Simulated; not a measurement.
The starting structures come from a database of crystals and need not be the phases stable at ambient conditions.

By PBEsol, the system below comes out a metal.

The ballistic (Sharvin) conductance counts the channels at the Fermi level: G/A = (e²/h) × channels of both spins per area.

Input:

```xyz
6
Lattice="5.3066 0.0000 0.0000 2.0808 4.8817 0.0000 1.6129 -2.4408 2.9256" Properties=species:S:1:pos:R:3 pbc="T T T"
Ti     0.9407    -1.1317     1.4628
Ti     7.2877     1.3091     2.9256
Ti     3.3255    -1.3091     2.9256
Ti     4.3659     1.1317     1.4628
N      2.6533     0.0000     1.4628
N      0.0000     0.0000     0.0000
```

The cell is taken as given; by PBEsol it stands under a pressure of -5.2 GPa.

The current flows along the normal of the first two printed cell vectors, the (110) plane of the conventional cell. No spin-orbit coupling; the value is a mean over 0.1 eV about the Fermi level.

State the ballistic conductance per area according to PBEsol run with an electronic-structure code.

0.46 × 10¹⁵ S/m² for both spins.
